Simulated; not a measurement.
What Tl on a Al site (arrangement B) does to TiAl

The parent structure is a 16-atom supercell of TiAl (space group P4/mmm, No. 123; a = 2.8129 Å, c = 4.0587 Å) at its relaxed geometry.

Modification: one Al atom is replaced by Tl, atoms relaxed at fixed cell, starting from a slightly rattled geometry.

The values are results of r2SCAN, PAW, 500 eV (no SOC), earlier PAW set, not measurements. Γ-centred 6×6×6 mesh, Fermi–Dirac width 0.05 eV.

```json
[
 {"quantity": "pressure", "base": "0.0 GPa", "changed": "3.0 GPa", "shift": "+3.0 GPa"},
 {"quantity": "largest displacement of a host atom from its site in the perfect cell", "base": "–", "changed": "0.10 Å", "shift": "–"}
]
```

In so small a cell the defect repeats every few ångströms: this is an ordered compound, not a dilute defect. All final runs are without spin polarisation. The defect cell is not spin-polarised.
